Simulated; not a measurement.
**Input and output of a self-consistent single point for TaCr2 (Fd-3m, 6 atoms in the cell) (unnamed code)**

Computed with LDA (PW92), PAW files made with PBE (plane waves; the unnamed code).

The input file:

Unnamed-code input:
```yaml
crystal:
  lattice:
    - [0.000000, 3.448955, 3.448955]
    - [3.448955, 0.000000, 3.448955]
    - [3.448955, 3.448955, 0.000000]
  atoms:
    - { symbol: Ta, position: [0.750000, 0.750000, 0.750000] }
    - { symbol: Ta, position: [0.500000, 0.500000, 0.500000] }
    - { symbol: Cr, position: [0.125000, 0.125000, 0.625000] }
    - { symbol: Cr, position: [0.125000, 0.625000, 0.125000] }
    - { symbol: Cr, position: [0.125000, 0.125000, 0.125000] }
    - { symbol: Cr, position: [0.625000, 0.125000, 0.125000] }
kpoints:
  mp_grid:
    grid: [8, 8, 8]
hamiltonian:
  xc: lda
  pseudopotentials:
    paw: { folder: ./paw }
    kind: paw
scf:
  occupations:
    method: gaussian
    width: 0.1
output:
  forces: true
  eigenvalues: true
  stress: true
```

Output, abridged:

```
WARN basis.ecutwfc = 420 eV, the default
WARN dft: RAYON_NUM_THREADS=1 ignored (pool sized by the plan → 1); use --threads N
Pseudopotentials: kind: paw
Pseudopotential: Ta, paw, valence charge 13
Pseudopotential: Cr, paw, valence charge 14
Crystal: 6 atoms, lattice volume = 82.053 Å³
Basis set: ecut = 420 eV, 1639 PW (Γ)
Bands: 50, of which v1, the nominal top of the filled ones, is band 41 counted from 1 (40 counted from 0)
Symmetry: 48 space group operations
Space group: Fd-3m (ITA 227), of the structure as read, at distance tolerance 4.3e-5 Å
k-points: 29 of 512
PAW frozen core: Ta, regenerated for the run's functional, and the local potential with it
PAW frozen core: Cr, regenerated for the run's functional, and the local potential with it
Initial density: superposition of atomic densities (chi_scale 0.1, normalization cell, long waves kept (reshape's long-wave potential 0.00 eV rms))
Initial wavefunctions: pseudopotential atomic-orbital guess
Eigensolver: davidson
Functional: x = slater, c = lda
SCF iter   1: F=—  HF=-32671.954164 eV  |F-HF|=—  |Δ(HF+E_count)|=         —  Δρ=2.84e-1  dr2=7.81e1  ethr=3.10e-3  ⟨swp⟩=4.6  Hψ=4691  notcnv=0
all-band conjugate gradients solve this SCF's bands
preconditioner: auto → Kerker (q_TF=auto, 2.728 Å⁻¹)
SCF iter   2: F=—  HF=-32660.560682 eV  |F-HF|=—  |Δ(HF+E_count)|=    1.14e1  Δρ=7.21e-2  dr2=4.97e0  ethr=3.10e-3  ⟨swp⟩=3.5  Hψ=3673  notcnv=0  defer=56
SCF iter   3: F=—  HF=-32659.584375 eV  |F-HF|=—  |Δ(HF+E_count)|=   9.76e-1  Δρ=1.98e-2  dr2=1.64e-1  ethr=3.10e-3  ⟨swp⟩=2.2  Hψ=2311  notcnv=0  defer=54
SCF iter   4: F=—  HF=-32659.563818 eV  |F-HF|=—  |Δ(HF+E_count)|=   2.06e-2  Δρ=5.92e-3  dr2=2.58e-2  ethr=2.00e-4  ⟨swp⟩=2.0  Hψ=2603  notcnv=0  defer=54
SCF iter   5: F=—  HF=-32659.563229 eV  |F-HF|=—  |Δ(HF+E_count)|=   5.89e-4  Δρ=4.90e-3  dr2=2.27e-2  ethr=3.15e-5  ⟨swp⟩=2.3  Hψ=2722  notcnv=0  defer=54
SCF iter   6: F=—  HF=-32659.561092 eV  |F-HF|=—  |Δ(HF+E_count)|=   2.14e-3  Δρ=2.36e-3  dr2=5.24e-3  ethr=2.77e-5  ⟨swp⟩=1.2  Hψ=1403  notcnv=0  defer=54
SCF iter   7: F=—  HF=-32659.560515 eV  |F-HF|=—  |Δ(HF+E_count)|=   5.77e-4  Δρ=4.20e-4  dr2=1.70e-4  ethr=6.39e-6  ⟨swp⟩=2.0  Hψ=1697  notcnv=0  defer=54
SCF iter   8: F=—  HF=-32659.560500 eV  |F-HF|=—  |Δ(HF+E_count)|=   1.57e-5  Δρ=1.15e-4  dr2=1.24e-5  ethr=2.08e-7  ⟨swp⟩=2.0  Hψ=1685  notcnv=0  defer=54
SCF iter   9: F=—  HF=-32659.560495 eV  |F-HF|=—  |Δ(HF+E_count)|=   4.51e-6  Δρ=1.77e-5  dr2=2.32e-7  ethr=1.51e-8  ⟨swp⟩=2.0  Hψ=1874  notcnv=0  defer=54
SCF iter  10: F=-32659.560495 eV  HF=-32659.560495 eV  |F-HF|=5.10e-9  |Δ(HF+E_count)|=   3.19e-8  Δρ=3.76e-6  dr2=8.58e-9  ethr=1.22e-10  ⟨swp⟩=10.5  Hψ=5651  notcnv=0
SCF 1 converged in 10 iterations: F = -32659.560495 eV  dr2 = 8.58e-9
SCF converged after 10 iterations
Free energy (F): -32659.560495 eV
Harris-Foulkes:  -32659.560495 eV  (|F-HF|=5.10e-9)
Internal energy: -32659.535431 eV  (E = F + TS)
E sigma→0 (E₀):  -32659.547963 eV
Entropy (-TS):   -0.025064 eV (-4.177 meV/atom)
Fermi energy:    18.892598 eV
--- Per-component energies (eV) ---
  E_band       = -805.432192
  E_kinetic    = 1998.389936
  E_local      = -6069.367797  (includes V_loc(G=0)·N_el)
  E_nonlocal   = 173.629129
  E_hartree    = 2723.901610
  E_xc         = -1099.924820
  E_vxc        = -1060.264655  (∫ρ·V_xc dr)
  E_paw        = -20771.278326  (= ΣΔE_a)
  E_vpaw       = -1295.630082  (= ΣTr[D̂ρ^β])
  E_aug_tail   = 0.003284  (compensation charges beyond the density's cutoff)
  E_ewald      = -9616.866941
  E_core_change = 1.978495  (= ΣΔE_core)
  E_smearing   = -0.025064  (= −TS)
  E_closure    = -0.000000  (closes the sum)
  Σ components = -32659.560495   (vs F -32659.560495, Δ=0.00e0)
--- Forces (eV/Å), atoms counted from 1 ---
  atom   1  Ta     0.00000000    -0.00000000     0.00000000
   [... zero for the other atoms too ...]
  max |Σ_I F_I| component: 7.23e-18 eV/Å
--- Stress (GPa, compression-positive) ---
      -10.879907       0.000000      -0.000000
       -0.000000     -10.879907      -0.000000
        0.000000      -0.000000     -10.879907
  P = ⅓ Tr σ = -10.8799 GPa (-108.799 kbar)
  The stress holds the Pulay correction. Without it, at fixed plane waves, as pw.x and ABINIT print it: P = -10.9265 GPa
--- Band table (eV; the first three rows and the last of 29) ---
  k-point 0: bands = ["-52.1761", "-51.9661", "-51.9661", "-51.9661", "-48.8038", "-48.7467", "-24.4979", "-24.0189", "-24.0189", "-24.0189", "-23.8666", "-23.8666", "-23.4760", "-23.4760", "-23.4760", "-23.3357", "-23.3357", "-23.3357", "-15.4057", [...]
  k-point 1: bands = ["-52.1702", "-51.9721", "-51.9661", "-51.9661", "-48.8023", "-48.7483", "-24.4713", "-24.0108", "-24.0067", "-24.0067", "-23.8608", "-23.8608", "-23.4903", "-23.4903", "-23.4759", "-23.3728", "-23.3407", "-23.3407", "-15.4083", [...]
  k-point 2: bands = ["-52.1541", "-51.9884", "-51.9661", "-51.9661", "-48.7982", "-48.7528", "-24.4035", "-23.9808", "-23.9790", "-23.9790", "-23.8369", "-23.8369", "-23.5353", "-23.5353", "-23.4763", "-23.4759", "-23.3499", "-23.3499", "-15.4145", [...]
  k-point 28: bands = ["-52.0715", "-52.0715", "-51.9662", "-51.9662", "-48.7759", "-48.7759", "-24.0727", "-24.0727", "-23.8773", "-23.8773", "-23.7281", "-23.7281", "-23.7204", "-23.7204", "-23.5572", "-23.5572", "-23.4270", "-23.4270", [...]
```

The run converged in 10 iterations.

The starting cell comes from a database of computed structures (which also holds hypothetical and non-ambient phases and stackings), without a prior relaxation at this level. Spin-orbit coupling is off. Spin polarisation is off. With a pressure of about -11 GPa the cell is away from its equilibrium volume at this level. The unnamed code's pressure includes its estimate of the finite-basis (Pulay) stress.
